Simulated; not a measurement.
# Pressure series in PbO2

Start from PbO$_{2}$ in the rutile structure (space group P4_2/mnm, No. 136; a = 5.082 Å, c = 3.444 Å).

Cell and atoms are relaxed at each pressure.

The values are results of Kohn–Sham DFT with the PBE functional, run with PAW and 420 eV plane waves, no spin-orbit coupling, not measurements.

```json
[
 {"case": "base", "shortest interatomic distance": "2.207 Å", "c/a ratio": "0.678"},
 {"case": "pressure −2 GPa", "shortest interatomic distance": "2.214 Å", "c/a ratio": "0.672"},
 {"case": "pressure −1 GPa", "shortest interatomic distance": "2.210 Å", "c/a ratio": "0.675"},
 {"case": "pressure 0.3 GPa", "shortest interatomic distance": "2.206 Å", "c/a ratio": "0.679"},
 {"case": "pressure 0.7 GPa", "shortest interatomic distance": "2.204 Å", "c/a ratio": "0.680"},
 {"case": "pressure 1.5 GPa", "shortest interatomic distance": "2.197 Å", "c/a ratio": "0.682"},
 {"case": "pressure 3 GPa", "shortest interatomic distance": "2.183 Å", "c/a ratio": "0.685"},
 {"case": "pressure 5 GPa", "shortest interatomic distance": "2.166 Å", "c/a ratio": "0.689"},
 {"case": "pressure 7.5 GPa", "shortest interatomic distance": "2.147 Å", "c/a ratio": "0.694"},
 {"case": "pressure 10 GPa", "shortest interatomic distance": "2.130 Å", "c/a ratio": "0.698"}
]
```

Load acts through the strain it causes; cell and atoms are relaxed under it. Whether these cells are dynamically stable was not tested. Competing high-pressure phases were not computed. The final runs are not spin-polarised.
